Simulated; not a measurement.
**Phonon-limited transport in RuSi (Pm-3m)**

Data:

```
RuSi
1.0
    2.86300     0.00000     0.00000
    0.00000     2.86300     0.00000
    0.00000     0.00000     2.86300
Si Ru
1 1
Direct
  0.50000   0.50000   0.50000
  0.00000   0.00000   0.00000
```

The numbers are results of PBEsol, DFPT electron-phonon coupling, linearised Boltzmann equation (plane waves, PAW, scalar-relativistic), not measurements. Condition of this run: hydrostatic pressure 15 GPa (the target of the relaxation). Geometry: relaxed with this functional, without spin-orbit coupling, then loaded as said.

- resistivity at 300 K: 3.2 μΩ·cm
- electron mean free path at 300 K (weighted by the current that each state carries): 58 nm
- electron-phonon coupling λ: 0.119
- transport coupling λ_tr: 0.118
- logarithmic mean phonon energy: 22 meV
- density of states at the Fermi level: 0.114 states/(eV·spin·cell)
- Hall coefficient at 300 K: 40 ×10⁻¹¹ m³/C

A metal at this level (no band gap). Only scattering by harmonic phonons is included (no impurities, grain boundaries, electron-electron scattering or thermal expansion). Spin-orbit coupling is left out. The self-energy correction of the phonons between q points moved λ by 3 %. Halving the electron mesh (28x28x28) moves the resistivity by up to 13 % at 300 K, the mean free path by up to 2 %, the coupling by up to 3 %. Smearing 0.20 eV; phonons on a 5x5x5 q mesh, which this run doesn't test and which matters most at low temperature.

Computed structure, not matched to a measured one here, so possibly hypothetical: RuSi (Pm-3m).
